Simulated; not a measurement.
The parent structure is InAs in the zinc blende structure (space group F-43m, No. 216).

```yaml
crystal:
  lattice:
    - [0.00000, 3.04364, 3.04364]
    - [3.04364, 0.00000, 3.04364]
    - [3.04364, 3.04364, 0.00000]
  atoms:
    - { symbol: In, position: [0.00000, 0.00000, 0.00000] }
    - { symbol: As, position: [0.25000, 0.25000, 0.25000] }
```

Cartesian axes are those of the cell as printed.

Method: PBEsol (plane waves to 420 eV, PAW, no spin-orbit coupling).

Strains are applied to the cell and any free atomic positions relax.

One change was made to it. Results:

The shortest interatomic distance grows by 0.004 Å (2.636 Å → 2.640 Å); the pressure (mean of the normal stresses, compression positive) goes from zero to -0.3 GPa; the band gap stays zero.

**Question.** Which of these changes matches the shifts?
(A) uniaxial strain ε_zz = +2.00 %
(B) uniaxial strain ε_zz = +0.50 %
(C) uniaxial strain ε_zz = +2.50 %
(D) uniaxial strain ε_zz = +1.50 %
(E) uniaxial strain ε_zz = −0.50 %

**Answer.** B, uniaxial strain ε_zz = +0.50 %. For comparison, the shortest interatomic distance in the other runs: uniaxial strain ε_zz = −0.50 % gives 2.631 Å; uniaxial strain ε_zz = +2.00 % gives 2.654 Å; uniaxial strain ε_zz = +1.50 % gives 2.649 Å; uniaxial strain ε_zz = +2.50 % gives 2.658 Å.

The mesh was chosen for an insulator and is coarse for the gapless case. No phonon test of stability was made. The final runs are not spin-polarised. Gaps under 0.05 eV, about the width of the smearing, are given as zero. A zero or small gap of InAs can be the functional's error rather than a property of the material.

The program is an electronic-structure code.
